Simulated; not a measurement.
## A computed series for BN: response to strain

Take BN (space group P6_3/mmc, No. 194; a = 2.506 Å, c = 6.615 Å; layered, stacked along the Cartesian z axis) as the base. Axes: x lies along a and z along c of the hexagonal cell.

Strains are applied to the cell and any free atomic positions relax.

Computed with PBE-D3(BJ), PAW, 420 eV (no spin-orbit coupling).

Notes on the quantities. pressure: mean of the normal stresses, compression positive; energy relative to the base: free energy F.

```csv
variant,smallest direct gap,pressure,energy relative to the base
base,4.64 eV,0.00 GPa,0 meV/atom
tensor shear ε_xz = +1.00 %,4.58 eV,-0.02 GPa,+0.1 meV/atom
tensor shear ε_xz = +0.33 %,4.64 eV,-0.01 GPa,0.0 meV/atom
tensor shear ε_xz = +0.67 %,4.61 eV,-0.01 GPa,0.0 meV/atom
tensor shear ε_xz = +1.33 %,4.55 eV,-0.03 GPa,+0.1 meV/atom
```

Stability against distortions was not tested.
